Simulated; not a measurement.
Partial pair distribution functions of a relaxed model of amorphous Si₁₂₈, broadened by 0.06 Å; density 2.25 g/cm³. These are PBE, scalar-relativistic without spin-orbit coupling (plane waves to 420 eV, PAW) values and carry that method's errors.

The cell was made by melting and quenching with the CHGNet potential and then relaxed with DFT. The hot cell started wider than the set density and was brought back towards it in steps. It is the lowest in DFT energy of 4 quenches. It is a model cell: composition and starting density were chosen by hand, and all elements were melted together. No dispersion term was used. Its density started from a set value of 2.26 and ended at 2.25 g/cm³. The simulated quench (nominally 60 K/ps over its main leg) is rapid and tends to freeze in more defects than a deposited or slowly cooled glass has. A cell of this size samples the disorder only roughly. Volume and shape were free in the relaxation. On a 2×2×2 Γ-centred mesh force components of up to 0.19 eV/Å stay, since the relaxation ran on the zone centre alone.

```csv
r (Å),g Si-Si
2.10,0.00
2.20,0.38
2.30,3.86
2.40,5.52
2.50,1.65
2.60,0.19
2.70,0.07
2.80,0.09
2.90,0.07
3.00,0.06
3.10,0.27
3.20,0.46
3.30,0.41
3.40,0.72
3.50,1.24
3.60,1.38
3.70,1.67
3.80,1.89
3.90,1.85
4.00,1.72
4.10,1.31
4.20,1.17
4.30,1.15
4.40,0.97
4.50,0.69
4.60,0.64
4.70,0.67
4.80,0.75
4.90,0.73
5.00,0.79
5.10,0.89
5.20,0.86
5.30,0.79
5.40,0.83
5.50,1.09
5.60,1.18
5.70,1.22
5.80,1.33
5.90,1.32
6.00,1.09
```

Within 2.66 Å each Si has 4.00 Si neighbours on average.
